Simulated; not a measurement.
End structure of a flat layer of composition Au (1 atoms a cell), a constructed model, named by its composition alone, at the in-plane lattice given:

```xyz
1
Lattice="2.8840 0.0000 0.0000 -1.4420 2.4976 0.0000 0.0000 0.0000 38.5000" Properties=species:S:1:pos:R:3 pbc="T T T"
Au     0.0000     0.0000     8.0000
```

Slab: 1 atoms; k 12x12x1, smearing 0.1 eV, dipole-corrected; all atoms relaxed; symmetry of the start imposed; no spin, no spin-orbit, no U.

Problem. Give the work function of the top face at the level PBE with D3(BJ) dispersion run with an electronic-structure code.

Solution. 5.51 eV
